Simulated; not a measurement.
**Ti (space group P6/mmm, No. 191; a cell from a computed database, its experimental status unchecked)**

Ti has the hexagonal space group P6/mmm (No. 191), Pearson symbol hP3. Conventional cell: a = b = 4.5794 Å, c = 2.8316 Å, α = β = 90.00°, γ = 120.00°. Ti1 on 1a is surrounded by 2 Ti at 2.832 Å and 12 Ti at 2.999 Å. Ti2 on 2d is coordinated by 3 Ti at 2.644 Å and 2 Ti at 2.832 Å and 6 Ti at 2.999 Å. (Neighbours: up to the widest gap in distance over summed covalent radii, below 1.35, at either atom.)

The values are results of Kohn–Sham DFT with the PBE functional, run with PAW and 420 eV plane waves, scalar-relativistic without spin-orbit coupling, earlier PAW set, not measurements. Settings: 12×12×16 k-points, 0.05 eV Fermi–Dirac smearing.

```json
{
  "volume_per_atom": "17.14 Å³",
  "density": "4.64 g/cm³",
  "band_gap": "zero",
  "total_energy": "-2499.674 eV/atom (σ→0; compares only within this code and set-up)"
}
```

Stability against distortions was not tested. All final runs are without spin polarisation. This is not the structure that Ti has at room temperature and ambient pressure.
